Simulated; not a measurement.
**Ge (I4₁/amd, No. 141, 2 atoms in the cell; start mp-78; high-pressure phase): cohesive energy by level of theory**

No measured value is used here.

**Question.** Put these levels in order of the cohesive energy that they give for Ge (I4₁/amd, No. 141, 2 atoms in the cell; start mp-78; high-pressure phase), smallest first: LDA, PBE-D3(BJ), PBEsol.

**Answer.** PBE-D3(BJ) (3.85 eV/atom), PBEsol (3.99 eV/atom), LDA (4.41 eV/atom)

Unless a cell is named, each level is at its own relaxed cell (LDA 17.91, PBEsol 18.35, PBE-D3(BJ) 18.51 Å³/atom).

Free atoms are spin-polarised, in the lowest state found; at levels without +SOC their spin–orbit coupling is left out.  LDA, PBE-D3(BJ), PBEsol: the relaxation could not lower the start's symmetry, so the cell can be a saddle point above a distorted one. Each level is taken at its own relaxed cell. The program's density-functional and Hartree–Fock values are scalar-relativistic unless marked +SOC, with PAW data made under PBE.

A start named mp-… is a Materials Project structure, which need not be a measured phase.
